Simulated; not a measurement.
System: MgCO3 (R-3c, No. 167). Method: revPBE (plane waves, PAW).

Settings: plane-wave cutoff 520 eV, scalar-relativistic PAW data made under PBE.

Computed at the level's own relaxed cell.

Question: Predict the equilibrium volume per atom, lattice parameter a and lattice parameter c.

Answer: 
equilibrium volume per atom: 9.98 Å³/atom
lattice parameter a: 4.724 Å
lattice parameter c: 15.495 Å

Note: the volume lies 7 % above that of the published cell; the bulk modulus comes from volumes at which shape and atoms were relaxed.

Computed values are for the static lattice.

The result took around 16 core-minutes (rough).
